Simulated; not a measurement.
L1₂ (Cu3Au-type) Pt3Co, treated with r²SCAN+rVV10 (PAW).

Numerical settings: plane-wave cutoff 560 eV, 14×14×14 k mesh, Fermi–Dirac smearing 0.05 eV, spin-polarised with parallel moments, scalar-relativistic PAW data made under PBE.

Properties against volume:

```tsv
V (Å³/atom)	P (GPa)	moment (μB per cell of 4 atoms)
13.467	18.38	2.89
13.753	11.49	2.93
14.040	5.39	2.96
14.327	-0.01	3.00
14.613	-4.79	3.03
14.900	-9.02	3.06
15.186	-12.75	3.09
```

The program is an electronic-structure code.
